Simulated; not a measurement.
zinc blende ZnSe, (110) cell, strained to GaAs +2.0% (held in plane at the lattice of GaAs strained by +2 %) (the substrate's cell is 0.1 % off cubic on its mesh, so the two in-plane strains differ): strain +2.26 and +2.16 % in plane, -1.43 % along the normal after relaxing.

```
CELL_PARAMETERS angstrom
      4.14545     0.00000     0.00000
      0.00000     5.85660     0.00000
      0.00000     0.00000     3.99557
ATOMIC_POSITIONS crystal
  Zn 0.00000 0.00258 0.00000
  Se 0.50000 0.24742 0.00000
  Zn 0.50000 0.50258 0.50000
  Se 0.00000 0.74742 0.50000
```

Values marked by level come from PBE (plane waves to 420 eV, PAW); PBE with spin-orbit coupling (plane waves to 420 eV, PAW); HSE06 (plane waves to 420 eV, PAW); HSE06 with spin-orbit coupling (plane waves to 420 eV, PAW). Geometries and values that name no level are of the first. Values not marked SOC have no spin–orbit coupling; PBE gaps are too small against experiment. Its k-point mesh 8×5×8, Fermi–Dirac width 0.01 eV. HSE06 ran on meshes of its own (5×4×5, 4×3×4); its edges and gaps are taken over the mesh and over extra points off it, mostly where PBE has its edges.

All levels ran on one geometry.

```tsv
level	mesh	gap (eV)	valence edge over the mean potential (eV)	conduction edge (eV)
PBE	8×5×8	0.91	1.25	2.16
HSE06	5×4×5	1.99	0.63	2.62
PBE+SOC	8×5×8	0.83	1.33	2.16
HSE06+SOC	4×3×4	1.90	0.73	2.63
```
